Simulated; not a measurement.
Consider a (110) superlattice of 2 layers of HgS and 2 of CuBr (both in the zinc blende type), in-plane lattice that of HgS; the cell holds Hg2S2Cu2Br2 (HgS held in this type, which need not be the stable form).

Computed with PBE (plane waves to 420 eV, PAW). No spin–orbit coupling; with elements this heavy it can move edges by tenths of an eV. Its k-point mesh 7×5×4, Fermi–Dirac width 0.01 eV.

Predict its period and gap.


- period: 8.27 Å
- in-plane lattice vector: 4.237 Å
- PBE gap of the superlattice over the mesh and listed points off it: under 0.05 eV
